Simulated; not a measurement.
The reference is Al2Cu (space group I4/mcm, No. 140; a = 6.059 Å, c = 4.874 Å). Axes: x, y, z lie along a, b, c of the conventional cell.

Method: PBE/PAW, no SOC, earlier PAW set.

Base values:

- Pressure: 0.0 GPa
- Shortest interatomic distance: 2.437 Å
- Band gap: zero

Perturbation: uniaxial strain ε_yy = −0.84 %, all other strain components held at zero, atoms relaxed at fixed cell.

Question: How does this affect the pressure?

Answer: The pressure (mean of the normal stresses, compression positive) goes from zero to 0.9 GPa.

Question: What does the calculation give for the energy relative to the base after the change?

Answer: The energy grows by 0.5 meV/atom.

Question: Predict the new shortest interatomic distance.

Answer: The shortest interatomic distance remains 2.437 Å.

Question: How does this affect the band gap?

Answer: The band gap is still zero.

Without a gap, meshes like the base's 12×12×12 leave anisotropic stresses uncertain by several tenths of a GPa, and small strain energies with them. Stability against distortions was not tested. The final runs are not spin-polarised.
